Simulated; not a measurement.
```xyz
32
Lattice="5.6802 0.0000 0.0000 0.0000 5.2938 0.0000 0.0000 0.0000 13.0127" Properties=species:S:1:pos:R:3 pbc="T T T"
Ga    -0.0361    -0.0388     0.0521
N     -0.0446     1.9056     0.0108
Ga     3.8229     2.6081     0.0521
N      3.8314     4.5525     0.0108
Ga     2.8680    -0.0921     1.5972
N      2.7958     1.9052     1.5972
Ga     0.9188     2.5548     1.5972
N      0.9911     4.5521     1.5972
Ga    -0.0361    -0.0388     3.1423
N     -0.0446     1.9056     3.1837
Ga     3.8229     2.6081     3.1423
N      3.8314     4.5525     3.1837
Mg     2.8393     0.0027     4.8076
O      2.8734     2.0381     4.7992
Mg     0.9476     2.6496     4.8076
O      0.9135     4.6850     4.7992
Mg    -0.0260     0.0412     6.4583
O      0.0229     2.0546     6.4746
Mg     3.8129     2.6881     6.4583
O      3.7639     4.7015     6.4746
Mg     2.8233     0.0430     8.1036
O      2.8575     2.0610     8.1036
Mg     0.9635     2.6899     8.1036
O      0.9293     4.7079     8.1036
Mg    -0.0260     0.0412     9.7488
O      0.0229     2.0546     9.7326
Mg     3.8129     2.6881     9.7488
O      3.7639     4.7015     9.7326
Mg     2.8393     0.0027    11.3995
O      2.8734     2.0381    11.4079
Mg     0.9476     2.6496    11.3995
O      0.9135     4.6850    11.4079
```

All values below come from PBE (plane waves to 420 eV, PAW). Scalar-relativistic, without spin–orbit coupling; PBE gaps are too small against experiment. Its k-point mesh 4×5×2, Fermi–Dirac width 0.01 eV.

### Question
This cell holds two materials in layers. Name them, and give its gap.

### Answer
A (11-20) superlattice of 3 layers of GaN and 5 of MgO (both in the wurtzite type), in-plane lattice that of ZnO; the cell holds Ga6N6Mg10O10 (MgO held in this type, which need not be the stable form).
| Quantity | Result |
|---|---|
| strain of bulk GaN held on this lattice, in plane and along the normal | +1.91 and +0.96 %, then -0.83 % |
| PBE gap of the superlattice over the mesh and listed points off it | 1.81 eV |
